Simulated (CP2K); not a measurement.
# A self-consistent single point of Ge (R-3m, 2 atoms in the cell) with CP2K

Level of theory: PBE, GPW, DZVP-MOLOPT-SR-GTH basis, GTH-PBE potentials (GTH_POTENTIALS) run with CP2K 2026.2.

Input as run:

```
&GLOBAL
  PROJECT run
  RUN_TYPE ENERGY_FORCE
  PRINT_LEVEL LOW
&END GLOBAL
&FORCE_EVAL
  METHOD Quickstep
  STRESS_TENSOR ANALYTICAL
  &DFT
    BASIS_SET_FILE_NAME BASIS_MOLOPT
    POTENTIAL_FILE_NAME GTH_POTENTIALS
    &QS
      METHOD GPW
      EPS_DEFAULT 1E-10
    &END QS
    &MGRID
      CUTOFF 400
      REL_CUTOFF 50
      NGRIDS 5
    &END MGRID
    &SCF
      SCF_GUESS ATOMIC
      EPS_SCF 1E-6
      MAX_SCF 100
      ADDED_MOS 4
      &DIAGONALIZATION
        ALGORITHM STANDARD
      &END DIAGONALIZATION
      &MIXING
        METHOD BROYDEN_MIXING
        ALPHA 0.3
        NBUFFER 12
        BETA 1
      &END MIXING
      &SMEAR ON
        METHOD FERMI_DIRAC
        ELECTRONIC_TEMPERATURE [K] 116.05
      &END SMEAR
    &END SCF
    &KPOINTS
      SCHEME MONKHORST-PACK 7 7 7
    &END KPOINTS
    &XC
      &XC_FUNCTIONAL PBE
      &END XC_FUNCTIONAL
    &END XC
    &PRINT
      &MO
        EIGENVALUES T
        OCCUPATION_NUMBERS T
        NDIGITS 8
        FILENAME mo
        &EACH
          QS_SCF 0
        &END EACH
        ADD_LAST NUMERIC
      &END MO
      &MULLIKEN OFF
      &END MULLIKEN
    &END PRINT
  &END DFT
  &SUBSYS
    &CELL
      A 4.02081400 0.00000000 0.00000000
      B 2.01040700 3.48212700 0.00000000
      C 2.01040700 1.16070900 3.28298100
      PERIODIC XYZ
    &END CELL
    &COORD
      Ge       0.04082735     0.02357168     0.01666769
      Ge       2.01040700     1.16070900     0.82074525
    &END COORD
    &KIND Ge
      BASIS_SET DZVP-MOLOPT-SR-GTH
      POTENTIAL GTH-PBE-q4
    &END KIND
  &END SUBSYS
  &PRINT
    &FORCES ON
    &END FORCES
    &STRESS_TENSOR ON
    &END STRESS_TENSOR
  &END PRINT
&END FORCE_EVAL
```

The program printed (abridged):

```
 GLOBAL| Method name                                                        CP2K
 GLOBAL| Project name                                                        run
 GLOBAL| Run type                                                   ENERGY_FORCE

 TOTAL NUMBERS AND MAXIMUM NUMBERS

  Total number of            - Atomic kinds:                                   1
                             - Atoms:                                          2
                             - Shell sets:                                     2
                             - Shells:                                        10
                             - Primitive Cartesian functions:                  8
                             - Cartesian basis functions:                     28
                             - Spherical basis functions:                     26

  Maximum angular momentum of the orbital basis functions:                     2

 SCF PARAMETERS         Density guess:                                    ATOMIC
                        max_scf:                                             100
                        max_diis:                                              4
                        eps_scf:                                        1.00E-06
                        eps_diis:                                       1.00E-01
                        eps_eigval:                                     1.00E-05
                        level_shift [a.u.]:                             0.000000
                        added MOs                                         4    0
                        Mixing method:                            BROYDEN_MIXING
                                                charge density mixing in g-space
                        Smear method:                                FERMI_DIRAC
                        Electronic temperature [K]:                        116.0
                        Electronic temperature [a.u.]:                  3.68E-04
                        Accuracy threshold:                             1.00E-10
                        No outer SCF

 Extrapolation method: initial_guess

 Number of electrons:                                                          8
 Number of occupied orbitals:                                                  4
 Number of molecular orbitals:                                                 8

 Number of orbital functions:                                                 26
 Number of independent orbital functions:                                     26

 SCF WAVEFUNCTION OPTIMIZATION

  Step     Update method      Time    Convergence         Total energy    Change
     1 NoMix/Diag. 0.30E+00      -     0.52609005        -7.9110818131 -7.91E+00
     2 Broy./Diag. 0.30E+00      -     0.00413809        -7.8182486077  9.28E-02
     3 Broy./Diag. 0.30E+00      -     0.00818673        -7.7980273412  2.02E-02
     4 Broy./Diag. 0.30E+00      -     0.00196290        -7.8349297703 -3.69E-02
     5 Broy./Diag. 0.30E+00      -     0.00293908        -7.8525055544 -1.76E-02
     6 Broy./Diag. 0.30E+00      -     0.00011285        -7.8551437021 -2.64E-03
     7 Broy./Diag. 0.30E+00      -     0.00004193        -7.8559351621 -7.91E-04
     8 Broy./Diag. 0.30E+00      -     0.00000194        -7.8560005500 -6.54E-05
     9 Broy./Diag. 0.30E+00      -     0.00000169        -7.8560404300 -3.99E-05
    10 Broy./Diag. 0.30E+00      -     0.00000010        -7.8560472415 -6.81E-06

  *** SCF run converged in    10 steps ***

  Electronic density on regular grids:         -8.0000000000        0.0000000000
  Core density on regular grids:                7.9999999973       -0.0000000027
  Total charge density on r-space grids:       -0.0000000027
  Total charge density g-space grids:          -0.0000000027

  Overlap energy of the core charge distribution:               0.00000001708707
  Self energy of the core charge distribution:                -16.71672840141500
  Core Hamiltonian energy:                                      3.98485668114954
  Hartree energy:                                               7.22281309204195
  Exchange-correlation energy:                                 -2.34698228253070
  Electronic entropic energy:                                  -0.00000634786808
  Fermi energy:                                                 0.16924770831661

  Total energy:                                                -7.85604724154281
  Total energy (extrapolated to T->0):                         -7.85604406760877

 ENERGY| Total FORCE_EVAL ( QS ) energy [hartree]             -7.856048149560624

 FORCES| Atomic forces [hartree/bohr]
 FORCES|   Atom     x               y               z               |f|
 FORCES|      1 -9.20520456E-03 -5.31461446E-03 -3.75801923E-03   1.12740244E-02
 FORCES|      2  9.20520473E-03  5.31461456E-03  3.75801930E-03   1.12740246E-02
 FORCES| Sum     1.75464141E-10  1.01302453E-10  7.16373111E-11
 FORCES| Total atomic force                                       2.14899410E-10

 STRESS| Analytical stress tensor [bar]
 STRESS|                        x                   y                   z
 STRESS|      x        4.36640987070E+04   1.06135860138E+04   7.50480679395E+03
 STRESS|      y        1.06135860138E+04   3.14085805838E+04   4.33299516734E+03
 STRESS|      z        7.50480679395E+03   4.33299516734E+03   2.83446086396E+04
 STRESS| 1/3 Trace                                             3.44724293101E+04
```

The run converged in 10 iterations.

The starting cell has typed, rounded lattice constants, without a prior relaxation at this level. Its lattice was rescaled by up to half a per cent. One atom was moved a little off its site on purpose. Values carry the incompleteness of an atom-centred basis. With a pressure of about 3 GPa the cell is away from its equilibrium volume at this level.
